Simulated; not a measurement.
PBE against PBEsol: BaTiO3, tensor shear ε_yz = −2.49 %

The reference is BaTiO3 (space group P4mm, No. 99; a = 3.9851 Å, c = 4.2043 Å). Axes: x, y, z lie along a, b, c of the conventional cell.

(Cell as relaxed with PBE.)

Levels (PAW, earlier PAW set): PBE (420 eV, no SOC); PBEsol (420 eV, no SOC).

Each level relaxes its own structure.

| base | PBE | PBEsol |
|---|---|---|
| volume per atom | 13.35 Å³ | 12.66 Å³ |
| lattice parameter a | 3.985 Å | 3.955 Å |
| band gap | 1.85 eV | 1.85 eV |

Now apply this change: a pure shear with ε_yz = ε_zy = -0.0249; the atoms relax in the strained cell.

```json
[
 {"quantity": "band gap", "PBE": "2.13 eV", "PBEsol": "[?]"},
 {"quantity": "smallest direct gap", "PBE": "2.70 eV", "PBEsol": "[?]"},
 {"quantity": "largest internal atomic displacement", "PBE": "0.076 Å", "PBEsol": "[?]"},
 {"quantity": "shift of the gap caused by the change", "PBE": "+0.28 eV", "PBEsol": "[?]"}
]
```

Question: Given the PBE results, estimate those of PBEsol.

Answer: 
- band gap, PBEsol: 2.02 eV
- smallest direct gap, PBEsol: 2.31 eV
- largest internal atomic displacement, PBEsol: 0.065 Å
- shift of the gap caused by the change, PBEsol: +0.16 eV

PBE's band gap lies 0.11 eV above PBEsol's; PBE's smallest direct gap lies 0.39 eV above PBEsol's; PBE's largest internal atomic displacement lies 0.011 Å above PBEsol's; PBE's shift of the gap caused by the change lies 0.12 eV above PBEsol's. Neither level is exact; PBEsol is the comparison here, not a measurement.

No phonon test of stability was made. The final runs are not spin-polarised.
